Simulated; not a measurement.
## C: strain tensor (xx, yy, zz, yz, xz, xy) = (+0.05, −0.57, −0.80, −1.62, −0.08, −0.13) %

The reference is C in the diamond structure (space group Fd-3m, No. 227; a = 3.560 Å). Axes: x, y, z lie along the cube axes.

Now apply this change: strain tensor (xx, yy, zz, yz, xz, xy) = (+0.05, −0.57, −0.80, −1.62, −0.08, −0.13) %, atoms relaxed at fixed cell.

Calculations: r2SCAN (PAW; 500 eV plane waves; without spin-orbit coupling), earlier PAW set. k-mesh 16×16×16 (Γ-centred); smearing 0.05 eV (Fermi–Dirac).

Volume per atom: 5.57 Å³ (base 5.64 Å³)
Shortest interatomic distance: 2.868 bohr (base 2.913 bohr)
Energy relative to the base (free energy F): +13 meV/atom
Band gap: 4.21 eV (base 4.36 eV)
Gap character: indirect, Γ → U–Γ (29 % along)
Smallest direct gap: 5.32 eV (base 5.89 eV)
Electron mass (principal values): 0.27, 0.28, 1.6 mₑ (off the special points) (base 0.28, 0.28, 1.6 mₑ (off the special points))
Hole mass (principal values): 0.20, 0.30, 1.5 mₑ (at Γ)
Valence-band top at Γ (three highest levels, from the VBM): 0.00, -0.10, -0.20 eV (base 0.00, 0.00, 0.00 eV)
Valley order (the lowest conduction-band minima on the path, energy above the VBM, named in the base's zone): a point along [001], about 1.3 Å⁻¹ from Γ 4.21 eV; a point along [010], about 1.3 Å⁻¹ from Γ 4.27 eV; a point along [100], about 1.4 Å⁻¹ from Γ 4.29 eV; Γ 5.32 eV (base a point along ⟨100⟩, about 1.3 Å⁻¹ from Γ 4.36 eV)
Stress (xx, yy, zz, yz, xz, xy; compression positive): (1.21, 8.24, 10.53, 19.84, 1.01, 1.53) GPa

Effective masses come from finite differences of ±0.01 Å⁻¹. Stability against distortions was not tested. k-point labels follow each cell's own Brillouin zone.
